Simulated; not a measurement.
**Response to strain in SnSe2**

Take SnSe2 in the CdI2 type structure (space group P-3m1, No. 164; layered, stacked along the Cartesian z axis) as the base.

```yaml
crystal:
  lattice:
    - [3.84028, 0.00000, 0.00000]
    - [-1.92014, 3.32578, 0.00000]
    - [0.00000, 0.00000, 6.00569]
  atoms:
    - { symbol: Sn, position: [0.00000, 0.00000, 0.00000] }
    - { symbol: Se, position: [0.33333, 0.66667, 0.26533] }
    - { symbol: Se, position: [0.66667, 0.33333, 0.73467] }
```

Cartesian axes are those of the cell as printed.

Strains are applied to the cell and any free atomic positions relax; under biaxial strain the out-of-plane vector relaxes too.

Computed with PBE-D3(BJ) (PAW, scalar-relativistic without spin-orbit coupling).

Candidates:
(a) uniaxial strain ε_xx = +0.75 %
(b) strain tensor (xx, yy, zz, yz, xz, xy) = (−1.91, −0.92, +0.57, +0.75, +0.66, +0.72) %
(c) biaxial strain −1.91 %, plane normal [001], relaxed out of plane
(d) isotropic strain −3.35 %

Before the change:

| Property | Result |
|---|---|
| Band gap | 0.36 eV |

Question: Order them by band gap, lowest first.

Answer: (d) isotropic strain −3.35 % (0.12 eV), (a) uniaxial strain ε_xx = +0.75 % (0.32 eV), (b) strain tensor (xx, yy, zz, yz, xz, xy) = (−1.91, −0.92, +0.57, +0.75, +0.66, +0.72) % (0.34 eV), (c) biaxial strain −1.91 %, plane normal [001], relaxed out of plane (0.50 eV)

Stability against distortions was not tested. A zero or small gap of SnSe2 under isotropic strain −3.35 % can be the functional's error rather than a property of the material.
